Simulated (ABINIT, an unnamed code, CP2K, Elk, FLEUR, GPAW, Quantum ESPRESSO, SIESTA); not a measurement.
**One structure in several programs: InP (F-43m, 2 atoms in the cell)**

Self-consistent single point.

```
CELL_PARAMETERS angstrom
      0.00000     3.01072     3.01072
      3.01072     0.00000     3.01072
      3.01072     3.01072     0.00000
ATOMIC_POSITIONS crystal
  In 0.00000 0.00000 0.00000
  P  0.25000 0.25000 0.25000
```

Shared settings, as the unnamed code writes them: kpoints.mp_grid.grid = 5 5 5; scf.occupations.method = fermi_dirac; scf.occupations.width = 0.0007 Ry. Potentials and cutoffs stand in the table.

| code | model | pressure (GPa) | gap on the mesh (eV) | cutoff |
|---|---|---|---|---|
| unnamed code | PBEsol, default PAW files made with PBE | -4.11 | 0.174 | default |
| ABINIT | PBEsol, PAW (JTH v2.0 PBE PAW, files made for PBE) | -4.20 | 0.160 | 21 Ha |
| SIESTA | GGA PBEsol, numerical atomic orbitals DZP, PseudoDojo PBEsol standard norm-conserving potentials (rewritten from UPF to PSML) | -4.18 | 0.334 | grid 300 Ry |
| Elk | PBEsol, all-electron FP-LAPW, Elk's shipped species files, APW+lo basis with extra local orbitals | – | 0.154 | rgkmax 7.5 |
| Quantum ESPRESSO | PBEsol, PSlibrary PAW (PBE) pseudopotentials | -4.76 | 0.171 | 50 Ry |
| CP2K | PBEsol, GPW, DZVP-MOLOPT-SR-GTH basis, GTH-PBE potentials (GTH_POTENTIALS) | -3.37 | 0.143 | grid 500 Ry |
| FLEUR | PBEsol, all-electron FLAPW (FLEUR), scalar-relativistic valence | – | 0.172 | Kmax 4 1/bohr |
| GPAW | PBEsol, GPAW PAW datasets PBEsol (made by gpaw-setup) | -4.39 | 0.172 | 550 eV |

A dash marks a value that a program does not give, or that is left out as unsure.

Gaps are read on the mesh.

The spread over the programs that give each value: pressure within 1.39 GPa; gap on the mesh within 0.191 eV.

SIESTA and CP2K use small atom-centred bases, whose incompleteness enters pressures, forces and empty levels differently from a plane-wave cutoff. Elk and FLEUR treat all electrons, but the usual bases taken here (sphere radii, linearisation, local orbitals, empty states) were not tested for convergence, so the values are no reference for the others. The unnamed code's pressure is given at a fixed set of plane waves, as the other plane-wave codes print theirs; with its correction for the finite basis it is -4.08 GPa. In the gap, SIESTA (by 0.163) lies more than 0.12 eV from the median of the plane-wave programs.

The starting cell comes from a database of computed structures (which also holds hypothetical and non-ambient phases and stackings), without a prior relaxation at this level. Its lattice was rescaled by a random factor within 2.5 % of one.

Keys are those of the unnamed code.
